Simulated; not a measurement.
Run on TaN (P-62m, lowered to P31m by moving one atom; 6 atoms in the cell): relaxation of the atoms.

Method: LDA (PW92), default PAW files made with PBE (plane waves).

The change in words: one atom moved by 0.15 angstrom; relax: default → atoms; relax.f_tol: default → 0.05 eV/Å. Reference geometry:
```
CELL_PARAMETERS angstrom
      5.23454     0.00000     0.00000
     -2.61727     4.53325     0.00000
      0.00000     0.00000     2.92932
ATOMIC_POSITIONS crystal
  Ta 0.00000 0.00000 0.00000
  Ta 0.33333 0.66667 0.50000
  Ta 0.66667 0.33333 0.50000
  N  0.39239 0.00000 0.00000
  N  0.60761 0.60761 0.00000
  N  0.00000 0.39239 0.00000
```

Reference input (self-consistent single point, DFT, LDA (PW92), plane waves, default PAW files made with PBE): basis.ecutwfc = 420 eV; kpoints.mp_grid.grid = 7 7 11; hamiltonian.xc = lda; hamiltonian.pseudopotentials = {kind: paw} (the program's default PAW files); scf.occupations.method = fermi_dirac; scf.occupations.width = 0.1 eV. This run's input differs from it in these lines:

```diff
@@ -7,3 +7,3 @@
   atoms:
-    - { symbol: Ta, position: [0.000000, 0.000000, 0.000000] }
+    - { symbol: Ta, position: [0.000000, 0.000000, 0.051206] }
     - { symbol: Ta, position: [0.333333, 0.666667, 0.500000] }
@@ -22,2 +22,4 @@
   occupations: { method: fermi_dirac, width: 0.1 eV }
+relax:
+  f_tol: 0.05
 output:
```

Output, abridged:

```
   [... SCF lines of the steps left out ...]
relax step   1: F+E_penalty+E_count = -30177.53632196 eV  Δ(F+E_penalty+E_count) = +0.000e0 eV  max|allowed force component| = 1.680e0 eV/Å  Δτ_max = 0.0000 Å  (6 SCF iters, dr2 threshold 6.25e-5 eV, accepted)
relax step   2: F+E_penalty+E_count = -30177.62053084 eV  Δ(F+E_penalty+E_count) = -8.421e-2 eV  max|allowed force component| = 9.621e-1 eV/Å  Δτ_max = 0.1952 Å  (5 SCF iters, dr2 threshold 1.00e-4 eV, accepted)
relax step   3: F+E_penalty+E_count = -30177.66350330 eV  Δ(F+E_penalty+E_count) = -4.297e-2 eV  max|allowed force component| = 9.356e-2 eV/Å  Δτ_max = 0.0710 Å  (4 SCF iters, dr2 threshold 5.78e-5 eV, accepted)
relax step   4: F+E_penalty+E_count = -30177.66419231 eV  Δ(F+E_penalty+E_count) = -6.890e-4 eV  max|allowed force component| = 2.084e-2 eV/Å  Δτ_max = 0.0040 Å  (5 SCF iters, accepted)
the relaxation is at rest under the 6 symmetry operations that the run kept from its start: a minimum is not shown …
Stability not checked: this state was not tested for a lower state beside it, because too few of the mixer's solves of this state at the end of the SCF gave a …
Free energy (F): -30177.664192 eV
Internal energy: -30177.641416 eV  (E = F + TS)
E sigma→0 (E₀):  -30177.652804 eV
Entropy (-TS):   -0.022776 eV (-3.796 meV/atom)
Fermi energy:    18.905307 eV
--- Forces (eV/Å), atoms counted from 1 ---
  atom   1  Ta     0.00000000     0.00000000    -0.00434116
   [... lines left out ...]
    - { symbol: Ta, position: [0.3333333333333333, 0.6666666666666666, 0.5084785629555525] }
    - { symbol: Ta, position: [0.6666666666666666, 0.3333333333333333, 0.5084785629555525] }
    - { symbol: N, position: [0.39154172715372987, 0.0, 0.008531411175010776] }
    - { symbol: N, position: [0.6084582728462702, 0.6084582728462701, 0.008531411175010772] }
    - { symbol: N, position: [0.0, 0.39154172715372987, 0.008531411175010772] }
```

The run converged.  The full log also holds: “iter 5 did not close the SCF: its close was put off for the readings that it lacked (scf_convergence_deferred on its scf_iter line)”.

Summary of the result:
```
Item                                                      Value
-----------------------------------------------  --------------
Free energy E − TS (on the zero of these files)  -30177.6642 eV
Fermi level (on the code's own zero)                   18.91 eV
Pressure                                             -15.95 GPa
Largest force (vector length)                        0.021 eV/Å
Relaxation steps                                              4
```

The starting cell comes from a database of computed structures (which also holds hypothetical and non-ambient phases and stackings), without a prior relaxation at this level. Its lattice was rescaled by up to half a per cent. For this run, on top of that: one atom moved by 0.15 angstrom. Spin polarisation is off. The relaxation keeps the symmetry of its start, so its end need not be a minimum. The program's pressure includes its estimate of the finite-basis (Pulay) stress. Without the estimate this run gives -16.49 GPa.

Cost on one core of a shared machine: roughly 50 s.

Keys are those of the program.
